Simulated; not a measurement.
No gap correction and no spin-orbit coupling; mid-gap values are interpolated between computed energies.

A. Li3N (P6/mmm, 4 atoms a cell, 10.9 Å³ an atom), along the normal of (100)
B. GeTe (R3m, 2 atoms a cell, 28.4 Å³ an atom), along the normal of (110)
C. MgAl2O4 (Fd-3m, spinel, 14 atoms a cell, 9.4 Å³ an atom), along the normal of (111)

Task: Order them by mid-gap decay constant of the slowest evanescent state (highest first) at the level r2SCAN.

Result: C (0.39 1/Å), A (0.19 1/Å), B (0.07 1/Å)
